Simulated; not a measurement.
Step by step: formation energy of V3Si (A15 (Cr3Si type), Pm-3n) from the elements

This concerns the formation energy of V3Si (A15 (Cr3Si type), Pm-3n) from the elements. Reaction: Si (diamond) + 3 V (bcc) → V3Si (A15 (Cr3Si type)). Negative: the products are lower in energy. The value is per atom of the solid.

V3Si (A15 (Cr3Si type), Pm-3n), 8 atoms in the cell; spin state with PBE: no moments. Conventional cell: a = b = c = 4.7021 Å, α = β = γ = 90.00°.

Method: PAW, neutral cells at 0 K with nuclei at rest, on structures from PBE. The program runs with its default PAW set. A dispersion term (D3(BJ), or D4 for r2SCAN) was computed beside these levels and is taken off wherever the name lacks it.

Total energies of the cells in eV, at zero smearing width. They compare only within one column; the weights balance every element.

```csv
cell,atoms,weight,PBE
V3Si (A15 (Cr3Si type)),8,+1,-18749.83211
Si (diamond),2,−1,-1271.61962
V (bcc),1,−6,-2912.41139
```

PBE: (-18749.83211) − (-1271.61962) − 6 × (-2912.41139) = -3.744 eV; dividing by 8 atoms gives -0.47 eV/atom.

What follows from the PBE value: A formula unit of V3Si has 4 atoms, so it forms with -0.4680 × 4 = -1.872 eV, or -180.6 kJ/mol at 96.485 kJ/mol per eV.
